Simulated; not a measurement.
Start from AgI in the rock salt structure (space group Fm-3m, No. 225; a = 6.158 Å; a model cell, its experimental status unchecked). Axes: x, y, z lie along the cube axes.

Level of theory: DFT with PBE, PAW potentials and a 420 eV plane-wave cutoff, scalar-relativistic without spin-orbit coupling.

Strains are applied to the cell and any free atomic positions relax; under biaxial strain the out-of-plane vector relaxes too; under stress the whole cell relaxes.

One change was made to it. Results:

```json
[
 {"quantity": "smallest direct gap", "base": "2.28 eV", "after": "2.26 eV"},
 {"quantity": "energy relative to the base (free energy F)", "base": "0 meV/atom", "after": "+4.9 meV/atom"}
]
```

Task: Which of these changes matches the shifts?
A. isotropic strain −0.70 %
B. biaxial strain −0.66 %, plane normal [001], relaxed out of plane
C. uniaxial stress, 8 GPa compression along x
D. uniaxial stress, 3 GPa compression along x
E. biaxial strain −2.20 %, plane normal [001], relaxed out of plane

Result: E, biaxial strain −2.20 %, plane normal [001], relaxed out of plane. For comparison, the energy relative to the base in the other runs: biaxial strain −0.66 %, plane normal [001], relaxed out of plane gives +0.4 meV/atom; uniaxial stress, 8 GPa compression along x gives +79 meV/atom; uniaxial stress, 3 GPa compression along x gives +16 meV/atom; isotropic strain −0.70 % gives +1.4 meV/atom.

With I present, leaving out spin-orbit coupling can change the band edges. Beyond what the load breaks, stability against distortions was not tested. This is not the structure that AgI has at room temperature and ambient pressure.
